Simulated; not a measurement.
# Convergence test for the (001) slab of Os3Pd (cut from a parent of space group no. 225; 8 atoms in the cell)

```
Os3Pd
1.0
    4.64325     0.00000     0.00000
   -4.64325     4.64325     0.00000
    0.00000     0.00000    14.92500
Os Pd
6 2
Direct
  0.99633   0.49652   0.66472
  0.49938   0.99759   0.55521
  0.50821   0.50340   0.55339
  0.98806   0.99775   0.44787
  0.50023   0.50371   0.33416
  0.49501   0.99629   0.33501
  0.01102   0.00593   0.66486
  0.00175   0.49881   0.44477
```

Method: PBE (plane waves, PAW).

The starting cell was generated: these elements placed on a structure prototype, without a prior relaxation; it need not be a known phase or ordering of this composition. The slab is cut from that crystal, and its faces are unrelaxed. Its atoms were displaced at random. Spin polarisation is off. The two faces of this cut differ, and no dipole correction was used. In the base run, forces exceed 1 eV/Å.

Held fixed: kpoints.mp_grid.grid = 6 4 1; hamiltonian.xc = pbe; hamiltonian.pseudopotentials = {kind: paw} (the program's default PAW files); scf.occupations.method = fermi_dirac; scf.occupations.width = 0.05 eV.

ΔF is the free energy per atom less that of the last row (28.0).

| vacuum between outermost atoms (Å) | ΔF (meV/atom) | largest force (eV/Å) | plane waves | iterations |
|---|---|---|---|---|
| 3.0 | -212.4 | 1.952 | 3339 | 9 |
| 4.0 | -30.5 | 3.667 | 3765 | 9 |
| 5.0 | 0.68 | 4.304 | 4177 | 11 |
| 6.0 | 1.59 | 4.482 | 4597 | 12 |
| 8.0 | 0.14 | 4.529 | 5435 | 11 |
| 10.0 | 0.00 | 4.532 | 6297 | 12 |
| 12.0 | -0.01 | 4.532 | 7129 | 12 |
| 15.0 | -0.01 | 4.532 | 8379 | 12 |
| 18.0 | -0.01 | 4.532 | 9653 | 12 |
| 22.0 | -0.01 | 4.532 | 11323 | 12 |
| 28.0 | 0.00 | 4.532 | 13871 | 12 |

Energy within 1 meV/atom of the last row: from vacuum between outermost atoms (Å) = 8.0 on; the one before it is off by 1.6 meV/atom.

Largest force within 0.005 eV/Å of the last row: from vacuum between outermost atoms (Å) = 8.0 on; the one before it is off by 0.050 eV/Å. The value it settles on is 4.532 eV/Å at this level of theory and with the other settings as held.

Left out of this page: 1 run of the series outside the window shown, repeating another row's setting, or not comparable.

Keys are those of the program.
